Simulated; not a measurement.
BiPd, response to strain

Start from BiPd in the NiAs type structure (space group P6_3/mmc, No. 194; a = 4.2629 Å, c = 5.6208 Å; relaxed with 0.1 eV smearing). This is a hypothetical high-symmetry cell: real BiPd is monoclinic at room temperature. Axes: x lies along a and z along c of the hexagonal cell.

Strains are applied to the cell and any free atomic positions relax; under biaxial strain the out-of-plane vector relaxes too; under stress the whole cell relaxes.

Level of theory: PBEsol, no spin-orbit coupling.

Notes on the quantities. energy relative to the base: free energy F.

```json
[
 {"change": "base", "volume per atom": "22.11 Å³", "space group": "P6_3/mmc (No. 194)", "energy relative to the base": "0 meV/atom"},
 {"change": "biaxial strain −4.15 %, plane normal [001], relaxed out of plane", "volume per atom": "21.52 Å³", "space group": "P6_3/mmc (No. 194)", "energy relative to the base": "–"},
 {"change": "isotropic strain −2.14 %", "volume per atom": "20.72 Å³", "space group": "P6_3/mmc (No. 194)", "energy relative to the base": "+33 meV/atom"},
 {"change": "uniaxial stress, 5 GPa compression along x", "volume per atom": "21.16 Å³", "space group": "Cmcm (No. 63)", "energy relative to the base": "+94 meV/atom"},
 {"change": "uniaxial stress, 0.5 GPa compression along x", "volume per atom": "22.08 Å³", "space group": "Cmcm (No. 63)", "energy relative to the base": "+0.4 meV/atom"}
]
```

Stability under load was not tested beyond the relaxation. All final runs are without spin polarisation. Under uniaxial stress, 5 GPa compression along x atoms moved by over 0.3 Å, so the response is not a plain elastic one. Under uniaxial stress, 5 GPa compression along x the cell changed shape so far that it is another structure.
